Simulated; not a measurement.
This concerns the energy of configuration A over configuration B. The value is E(A) − E(B).

Cell A: a layer of BN (P6₃/mmc), 33 atoms, hexagonal cell of 10.03 Å (87.1 Å²), symmetry P3m1 within 0.02 Å, 2.5 Å thick under 15 Å of vacuum, in-plane vectors held at the crystal's; planes from bottom to top: B16N16 | Cu, its two faces unlike (dipole correction applied); added, foreign or displaced atoms, above the top plane: Cu with no bond to the solid, its nearest contact Cu···B 2.87 Å; spin state with PBE: net moment 1.0 μB a cell, k-point mesh 3×3×1.
```xyz
33
Lattice="10.0258 0.0000 0.0000 -5.0129 8.6826 0.0000 0.0000 0.0000 17.3751" Properties=species:S:1:pos:R:3 pbc="T T T"
B      0.0004     0.0006     7.9716
N      0.0000     1.4471     7.9751
B     -1.2532     2.1707     7.9763
N     -1.2532     3.6178     7.9751
B     -2.5057     4.3414     7.9716
N     -2.5061     5.7885     7.9706
B     -3.7560     6.5141     7.9633
N     -3.7594     7.9594     7.9706
B      2.5067    -0.0002     7.9750
N      2.5063     1.4467     7.9706
B      1.2529     2.1700     7.9716
N      1.2520     3.6171     7.9636
B     -0.0008     4.3414     7.9716
N     -0.0004     5.7885     7.9706
B     -1.2532     6.5123     7.9750
N     -1.2532     7.9591     7.9753
B      5.0127    -0.0002     7.9750
N      5.0131     1.4467     7.9706
B      3.7597     2.1664     7.9633
N      3.7597     3.6154     7.9431
B      2.5028     4.3392     7.9586
N      2.5044     5.7896     7.9431
B      1.2495     6.5141     7.9633
N      1.2530     7.9594     7.9706
B      7.5190     0.0006     7.9716
N      7.5193     1.4471     7.9751
B      6.2665     2.1700     7.9716
N      6.2674     3.6171     7.9636
B      5.0166     4.3392     7.9586
N      5.0149     5.7896     7.9431
B      3.7597     6.5162     7.9586
N      3.7597     7.9605     7.9636
Cu     3.7597     5.0649    10.4337
```

Cell B: a layer of BN (P6₃/mmc), 33 atoms, hexagonal cell of 10.03 Å (87.1 Å²), symmetry P3m1 within 0.02 Å, 2.2 Å thick under 16 Å of vacuum, in-plane vectors held at the crystal's; planes from bottom to top: B16N16 | Cu, its two faces unlike (dipole correction applied); added, foreign or displaced atoms, above the top plane: Cu bound to 1 N at 2.16 Å; spin state with PBE: net moment 1.0 μB a cell, k-point mesh 3×3×1.
```
CELL_PARAMETERS angstrom
     10.02585     0.00000     0.00000
     -5.01292     8.68264     0.00000
      0.00000     0.00000    17.74387
ATOMIC_POSITIONS crystal
  B  0.00034 0.00022 0.44977
  N  0.08333 0.16667 0.44942
  B  0.00000 0.25000 0.44953
  N  0.08330 0.41665 0.44944
  B  0.00000 0.50001 0.44953
  N  0.08333 0.66665 0.44942
  B  0.00034 0.75011 0.44977
  N  0.08337 0.91669 0.44978
  B  0.25000 0.00000 0.44986
  N  0.33331 0.16663 0.44978
  B  0.24978 0.24966 0.44977
  N  0.33298 0.41637 0.44994
  B  0.24972 0.49986 0.44998
  N  0.33298 0.66661 0.44994
  B  0.24978 0.75011 0.44977
  N  0.33331 0.91669 0.44978
  B  0.49989 0.00022 0.44977
  N  0.58335 0.16667 0.44942
  B  0.49989 0.24966 0.44977
  N  0.58339 0.41637 0.44994
  B  0.49904 0.49808 0.45193
  N  0.58333 0.66667 0.45319
  B  0.49904 0.75096 0.45193
  N  0.58339 0.91702 0.44994
  B  0.75014 0.00028 0.44998
  N  0.83335 0.16670 0.44944
  B  0.74999 0.25000 0.44953
  N  0.83335 0.41665 0.44944
  B  0.75014 0.49986 0.44998
  N  0.83363 0.66661 0.44994
  B  0.75192 0.75096 0.45193
  N  0.83363 0.91702 0.44994
  Cu 0.58333 0.66667 0.57513
```

Plane-wave PAW calculations with the program, its default PAW set, cutoff 420 eV, 500 eV for r2SCAN. The structures are at rest with PBE+D3(BJ), within the held lattices; other levels are single points on them. HSE06 runs on coarser k-point meshes, mended by the PBE difference between the two meshes. Neutral cells; Fermi-Dirac smearing of at most 0.05 eV in the solids, energies taken to zero width. The lattices are those relaxed with PBE+D3(BJ), so at other levels the solids can be strained, which adds to the spread. Larger cells are relaxed from a start prepared with the learned potential CHGNet, on a coarser mesh till forces fall under 0.03 eV/Å, which some starts already meet. A dispersion term (D3(BJ), or D4 for r2SCAN) was computed beside these levels and is taken off wherever the name lacks it. No zero-point or thermal terms. The structures are the rest points that the relaxations reached, not proven lowest. No Hubbard U is applied. No search over spin orders was made beyond those shown. No correction for cell size. Cell A has symmetry P3m1 within 0.02 Å and got no random move, so less symmetric positions, which may lie lower, weren't tried. Cell B has symmetry P3m1 within 0.02 Å and got no random move, so less symmetric positions, which may lie lower, weren't tried.

What is the computed value (HSE06)?

0.04 eV for A less B, too close to call.

What do the other levels give, and how wide is the spread?


```
Functional  value (eV)  less HSE06
----------  ----------  ----------
PBE               0.12        0.08
r2SCAN            0.19        0.15
r2SCAN+D4         0.16        0.12
```

The levels shown span 0.15 eV, from HSE06 (0.04) to r2SCAN (0.19).
